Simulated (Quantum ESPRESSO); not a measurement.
Output of a Quantum ESPRESSO run (abridged):

```
     G-vector sticks info
     --------------------
     sticks:   dense  smooth     PW     G-vecs:    dense   smooth      PW
     Sum        3477    3477    961               129969   129969   18917

     bravais-lattice index     =            7
     lattice parameter (alat)  =      11.6810  a.u.
     unit-cell volume          =    1644.0117 (a.u.)^3
     number of atoms/cell      =            4
     number of atomic types    =            2
     number of electrons       =        39.00
     number of Kohn-Sham states=           24
     kinetic-energy cutoff     =      70.0000  Ry
     charge density cutoff     =     280.0000  Ry
     scf convergence threshold =      1.0E-08
     mixing beta               =       0.7000
     number of iterations used =            8  plain     mixing
     Exchange-correlation= PBESOL
                           (   1   4  10   8   0   0   0)

     crystal axes: (cart. coord. in units of alat)
               a(1) = (   0.500000  -0.500000   1.031499 )
               a(2) = (   0.500000   0.500000   1.031499 )
               a(3) = (  -0.500000  -0.500000   1.031499 )

     reciprocal axes: (cart. coord. in units 2 pi/alat)
               b(1) = (  1.000000 -1.000000  0.000000 )
               b(2) = (  0.000000  1.000000  0.484731 )
               b(3) = ( -1.000000  0.000000  0.484731 )

     ./Rb.upf
     Pseudo is Norm-conserving + core correction, Zval =  9.0
     Using radial grid of 2280 points,  6 beta functions with:

     ./Sr.upf
     Pseudo is Norm-conserving + core correction, Zval = 10.0
     Using radial grid of 1834 points,  6 beta functions with:

     atomic species   valence    mass     pseudopotential
     Rb                9.00    85.46780     Rb( 1.00)
     Sr               10.00    87.62000     Sr( 1.00)

     16 Sym. Ops., with inversion, found

   Cartesian axes

     site n.     atom                  positions (alat units)
         1        Rb     tau(   1) = (   0.0000000   0.0000000   0.0000000  )
         2        Sr     tau(   2) = (  -0.5000000   0.0000000   0.5157495  )
         3        Sr     tau(   3) = (   0.0000000   0.5000000   0.5157495  )
         4        Sr     tau(   4) = (   0.0000000   0.0000000   1.0314990  )

     number of k points=    18  Fermi-Dirac smearing, width (Ry)=  0.0073
                       cart. coord. in units 2pi/alat
        k(    1) = (   0.0000000   0.0000000   0.0000000), wk =   0.0160000
        k(    2) = (  -0.2000000   0.0000000   0.0969463), wk =   0.1280000
        k(    3) = (  -0.4000000   0.0000000   0.1938926), wk =   0.1280000
   [... 15 lines left out ...]

     Dense  grid:   129969 G-vectors     FFT dimensions: (  80,  80,  80)

     Initial potential from superposition of free atoms

     starting charge      38.9527, renormalised to      39.0000

     Self-consistent Calculation

     iteration #  1     ecut=    70.00 Ry     beta= 0.70
     Davidson diagonalization with overlap
     ethr =  1.00E-02,  avg # of iterations =  5.7

     Threshold (ethr) on eigenvalues was too large:
     Diagonalizing with lowered threshold

     Davidson diagonalization with overlap
     c_bands:  1 eigenvalues not converged
     c_bands:  1 eigenvalues not converged
     c_bands:  1 eigenvalues not converged
     ethr =  1.52E-05,  avg # of iterations = 12.2

     total energy              =    -259.25134096 Ry
     estimated scf accuracy    <       0.00635558 Ry

     iteration #  2     ecut=    70.00 Ry     beta= 0.70
     Davidson diagonalization with overlap
     ethr =  1.63E-05,  avg # of iterations =  2.9

     total energy              =    -259.25224776 Ry
     estimated scf accuracy    <       0.00128488 Ry

     iteration #  3     ecut=    70.00 Ry     beta= 0.70
     Davidson diagonalization with overlap
     ethr =  3.29E-06,  avg # of iterations =  5.1

     total energy              =    -259.25253923 Ry
     estimated scf accuracy    <       0.00021543 Ry

   [... 2 blocks of this kind left out ...]

     iteration #  6     ecut=    70.00 Ry     beta= 0.70
     Davidson diagonalization with overlap
     ethr =  1.05E-09,  avg # of iterations =  5.1

     total energy              =    -259.25258058 Ry
     estimated scf accuracy    <       0.00000004 Ry

     iteration #  7     ecut=    70.00 Ry     beta= 0.70
     Davidson diagonalization with overlap
     ethr =  9.49E-11,  avg # of iterations =  5.1

     End of self-consistent calculation

          k = 0.0000 0.0000 0.0000 ( 16317 PWs)   bands (ev):

   -32.6896 -32.6744 -32.6688 -23.7702 -14.6979 -14.6819 -14.6819 -14.6762
   -14.6762 -14.6523 -14.6025 -14.6018 -14.6018  -7.9096  -7.9096  -7.9071
     0.9248   3.7989   4.3303   4.6144   4.8340   5.0192   5.0192   5.0620

          k =-0.2000 0.0000 0.0969 ( 16298 PWs)   bands (ev):

   -32.6893 -32.6740 -32.6694 -23.7702 -14.6947 -14.6890 -14.6855 -14.6673
   -14.6661 -14.6473 -14.6127 -14.6083 -14.6030  -7.9131  -7.9100  -7.9074
     1.1742   3.8256   4.0161   4.4300   4.6682   4.8871   5.0058   5.1299

   [... 16 blocks of this kind left out ...]

     the Fermi energy is     4.1761 ev

!    total energy              =    -259.25258061 Ry
     estimated scf accuracy    <          7.4E-10 Ry
     smearing contrib. (-TS)   =      -0.01113376 Ry
     internal energy E=F+TS    =    -259.24144685 Ry

     The total energy is F=E-TS. E is the sum of the following terms:
     one-electron contribution =    -103.59707939 Ry
     hartree contribution      =      55.53654935 Ry
     xc contribution           =     -63.32233997 Ry
     ewald contribution        =    -147.85857684 Ry

     convergence has been achieved in   7 iterations

     Forces acting on atoms (cartesian axes, Ry/au):

     atom    1 type  1   force =    -0.00000000    0.00000000    0.00000000
   [... zero for the other atoms too ...]

     Total force =     0.000000     Total SCF correction =     0.000000

          total   stress  (Ry/bohr**3)                   (kbar)     P=       -4.56
  -0.00002751   0.00000000   0.00000000           -4.05        0.00        0.00
   0.00000000  -0.00002751  -0.00000000            0.00       -4.05       -0.00
   0.00000000  -0.00000000  -0.00003807            0.00       -0.00       -5.60

   JOB DONE.
```

Write an input that gives this output.

Other spellings and defaults could give the same log, and not every line can be read from it. The input that was run (DFT, PBEsol, plane waves, PseudoDojo standard norm-conserving (PBESOL) pseudopotentials):

```fortran
&CONTROL
   calculation = 'scf',
   prefix = 'scf',
   outdir = './tmp/',
   pseudo_dir = './',
   tprnfor = .true.,
   tstress = .true.,
/
&SYSTEM
   ibrav = 7,
   celldm(1) = 11.68096409,
   celldm(3) = 2.0629980748,
   nat = 4,
   ntyp = 2,
   ecutwfc = 70,
   occupations = 'smearing',
   smearing = 'fd',
   degauss = 0.0073499,
/
&ELECTRONS
   conv_thr = 1.0d-8,
/
ATOMIC_SPECIES
Rb    85.4678  Rb.upf
Sr    87.6200  Sr.upf
ATOMIC_POSITIONS {crystal}
Rb    0.00000000    0.00000000    0.00000000
Sr   -0.50000000    0.25000000    0.75000000
Sr   -0.50000000    0.75000000    0.25000000
Sr    0.00000000    0.50000000    0.50000000
K_POINTS {automatic}
5 5 5  0 0 0
```

The starting cell comes from a database of computed structures (which also holds hypothetical and non-ambient phases and stackings), without a prior relaxation at this level.
